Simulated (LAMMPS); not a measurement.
System: 360 Ag atoms arriving one at a time, 3 ps apart with 0.2 eV each, on 1279 Å² of the (111) face of Pd (fcc) held at 730 K.

Level of theory: classical MD, pair style eam, the elements' _u3.eam files (universal-3 set of Foiles, Baskes and Daw); code LAMMPS.

Question: Give the share of arrivals found below the old surface, the substrate atoms found in the film, the rms roughness, the share of arrivals that stuck, the mean height of the film above the old surface as this potential yields it. Roughness and height are taken over the tops of 6 x 6 columns, not over all film atoms.

Answer: share of arrivals found below the old surface: 0 of 360; substrate atoms found in the film: 0; rms roughness: 1.4 Å; share of arrivals that stuck: 360 of 360; mean height of the film: 5.2 Å.

Caution: growth rates of MD are many orders above those of real deposition.
